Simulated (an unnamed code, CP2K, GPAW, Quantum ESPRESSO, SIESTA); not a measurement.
# Code comparison for CaCo2Ge2 (I4/mmm, 5 atoms in the cell)

Self-consistent single point.

```xyz
5
Lattice="-2.0046 2.0046 5.2281 2.0046 -2.0046 5.2281 2.0046 2.0046 -5.2281" Properties=species:S:1:pos:R:3 pbc="T T T"
Ca     0.0000     0.0000     0.0000
Co     2.0046     0.0000     2.6140
Co     0.0000     2.0046     2.6140
Ge     0.0000     0.0000     3.8384
Ge     0.0000     0.0000     6.6177
```

Shared settings, as the unnamed code writes them: kpoints.mp_grid.grid = 7 7 7; scf.occupations.method = fermi_dirac; scf.occupations.width = 0.0037 Ry. Potentials and cutoffs stand in the table.

| code | model | pressure (GPa) | largest force (eV/Å) | cutoff |
|---|---|---|---|---|
| GPAW | PBEsol, GPAW PAW datasets PBEsol (made by gpaw-setup) | -6.64 | 0.195 | 800 eV |
| unnamed code | PBEsol, PAW files made with PBE | -7.22 | 0.243 | 30.9 Ry |
| SIESTA | GGA PBEsol, numerical atomic orbitals DZP, PseudoDojo PBEsol standard norm-conserving potentials (rewritten from UPF to PSML) | -1.71 | 0.573 | grid 400 Ry |
| Quantum ESPRESSO | PBEsol, PSlibrary ultrasoft (PBE) pseudopotentials | -6.42 | 0.081 | 50 Ry |
| CP2K | PBEsol, GPW, DZVP-MOLOPT-SR-GTH basis, GTH-PBE potentials (GTH_POTENTIALS) | -4.88 | 0.188 | grid 600 Ry |

On the unnamed code's run: spin polarisation is off.

The spread over the programs that give each value: pressure within 5.51 GPa; largest force within 0.492 eV/Å.

SIESTA and CP2K use small atom-centred bases, whose incompleteness enters pressures, forces and empty levels differently from a plane-wave cutoff. The unnamed code's pressure is given at a fixed set of plane waves, as the other plane-wave codes print theirs; with its correction for the finite basis it is -7.17 GPa. In the pressure, SIESTA (by 4.93) and CP2K (by 1.76) lie more than 1 GPa from the median of the plane-wave programs. In the force vectors, SIESTA (by 0.379) and Quantum ESPRESSO lie more than 0.08 eV/Å from the median of the plane-wave programs.

The starting cell comes from a database of computed structures (which also holds hypothetical and non-ambient phases and stackings), without a prior relaxation at this level. Its lattice was rescaled by a random factor within 2.5 % of one.

Left out of this page: Elk and FLEUR (not drawn, or without a comparable value).

Keys are those of the unnamed code.
